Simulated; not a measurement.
We consider spinel ZnAl₂O₄, described by rVV10 (PAW).

Settings: plane-wave cutoff 500 eV, 8×8×8 k mesh, gaussian smearing 0.02 eV, scalar-relativistic PAW data made under PBE.

Cell (relaxed at this level):

```
CELL_PARAMETERS angstrom
      0.00000     4.09376     4.09376
      4.09376     0.00000     4.09376
      4.09376     4.09376     0.00000
ATOMIC_POSITIONS crystal
  Al 0.62500 0.12500 0.62500
  Al 0.12500 0.62500 0.62500
  Al 0.62500 0.62500 0.12500
  Al 0.62500 0.62500 0.62500
  Zn 0.00000 0.00000 0.00000
  Zn 0.25000 0.25000 0.25000
  O  0.38944 0.83168 0.38944
  O  0.41832 0.86056 0.86056
  O  0.38944 0.38944 0.83168
  O  0.86056 0.41832 0.86056
  O  0.38944 0.38944 0.38944
  O  0.86056 0.86056 0.86056
  O  0.83168 0.38944 0.38944
  O  0.86056 0.86056 0.41832
```

Task: Estimate the band gap that the calculation returns.

Result: 
* **band gap**: 3.72 eV (on the SCF k mesh)

It cost around 2.1 core-minutes (rough) of CPU time.
